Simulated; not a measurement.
Consider a (001) superlattice of 4 unit cells of SrZrO3 and 4 of KNbO3 (both in the cubic perovskite type), in-plane lattice that of SrZrO3; the last plane of KNbO3 is replaced by that of SrZrO3, so both interfaces are alike; the cell holds Sr4O24Zr5K4Nb3 (SrZrO3 and KNbO3 held in this type, which need not be the stable form; untilted and non-polar, as the cell's symmetry holds it, where a distortion can lie lower).

Computed with PBE (plane waves to 420 eV, PAW). Scalar-relativistic, without spin–orbit coupling; the runs are not spin-polarised. Its k-point mesh 9×9×1, Fermi–Dirac width 0.05 eV.

Problem. Predict its period and gap.

Solution. 
- period: 32.90 Å
- in-plane lattice vector: 4.172 Å
- strain of bulk KNbO3 held on this lattice, in plane and along the normal: +3.62 %, then -1.26 %
- PBE gap of the superlattice by band count: none; it is metallic at this level, since the replaced plane has Zr in place of Nb and so leaves the cell one electron short of filled valence bands (a hole-doped cell, not a gap closed by the alignment of two insulators)
- band offsets: not given, since the middle of a layer isn't like its bulk (the averaged potential bends, or planes rumple or pair)
